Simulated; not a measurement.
What 3 layers does to Pt

Base system: Pt in the fcc (Cu type) structure (space group Fm-3m, No. 225; a = 3.970 Å). Axes: x, y, z lie along the cube axes.

Perturbation: a free-standing slab of 3 layers (3 atoms, 1 a layer) is cut normal to [111], with 15 Å of vacuum and the in-plane cell held at bulk.

The values are results of DFT with PBE, PAW potentials and a 420 eV plane-wave cutoff, spin-orbit coupling left out, not measurements. k-mesh 19×19×1 (Γ-centred); smearing 0.05 eV (Fermi–Dirac), for the changed cell.

- Layer's space group (with vacuum): P-3m1 (No. 164)
- Band gap: zero (base zero)
- Excess energy per area of both faces (slab less bulk energy over the cell's area: twice a surface energy): 3.1 J/m² (uncertain by up to 0.07 J/m²)

Final structure:

```yaml
crystal:
  lattice:
    - [2.80740, 0.00000, 0.00000]
    - [1.40370, 2.43128, 0.00000]
    - [0.00000, 0.00000, 19.58447]
  atoms:
    - { symbol: Pt, position: [0.33333, 0.83333, 0.38214] }
    - { symbol: Pt, position: [0.00000, 0.50000, 0.50000] }
    - { symbol: Pt, position: [0.66667, 0.16667, 0.61786] }
```

The excess energy carries the mismatch between the slab's and the bulk's meshes. No phonon test of stability was made. The final runs are not spin-polarised.
